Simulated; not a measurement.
**(Ga,Al)2O3 alloys, beta-gallia start, 120-atom cells**

Cells and atoms relaxed. Order is of the mixed sites (0 random, negative unlike neighbours favoured); cells of high symmetry are ordered arrangements. Sheared cells and those that changed their type are left out. Enthalpies are against end members in the beta-gallia type. The beta-gallia type need not be the stable form of Al2O3, so that mixing against the stable forms can cost more.

Calculation: PBE (plane waves to 420 eV, PAW). No spin–orbit coupling; PBE gaps are too small against experiment.

| site fractions | space group | order in the first shell | volume (Å³/atom) | mixing enthalpy (meV a site of the first mixed sublattice) | PBE gap (eV) |
|---|---|---|---|---|---|
| (1) Ga 0.125, Al 0.875 | P1 | -0.05 | 9.81 | 8 | 3.98 |
| (2) Ga 0.250, Al 0.750 | P1 | -0.08 | 9.98 | 14 | 3.59 |
| (3) Ga 0.500, Al 0.500 | P1 | +0.04 | 10.29 | 15 | 2.96 |
| (4) Ga 0.500, Al 0.500 | P1 | -0.33 | 10.28 | 7 | ? |
| (5) Ga 0.500, Al 0.500 | P1 | -0.04 | 10.27 | 9 | 2.96 |

Problem. What belongs in the gaps?

Solution. 
- (4) Ga 0.500, Al 0.500, PBE gap (eV): 3.01
